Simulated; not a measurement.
Reference: LiF (Fm-3m), r2SCAN, rigid bands (plane waves, PAW, scalar-relativistic); axes and stresses refer to this cell.

```
CELL_PARAMETERS angstrom
      0.00000     2.00394     2.00394
      2.00394     0.00000     2.00394
      2.00394     2.00394     0.00000
ATOMIC_POSITIONS crystal
  Li 0.00000 0.00000 0.00000
  F  0.50000 0.50000 0.50000
```

hole conductivity mass: 3.6 mₑ
band gap: 10.20 eV
Seebeck coefficient, p-type 1e19 cm⁻³: 650 μV/K

Question: Change: biaxial stress in (001) of 1.2 GPa (compression positive). What happens to hole conductivity mass, band gap, Seebeck coefficient, p-type 1e19 cm⁻³?

Answer: hole conductivity mass moves little, to 3.6 mₑ; band gap moves little, to 10.28 eV; Seebeck coefficient, p-type 1e19 cm⁻³ moves little, to 646 μV/K.

Masses are for dilute carriers at 300 K, harmonic means over directions unless an axis is named. Seebeck coefficients are for the stated density at 300 K, with one relaxation time for all states and whether or not that doping can be reached. Spin-orbit coupling is left out unless a row names it. Stresses and pressures are the targets of the relaxation.  The structure type is held under load, also where the real crystal would transform.
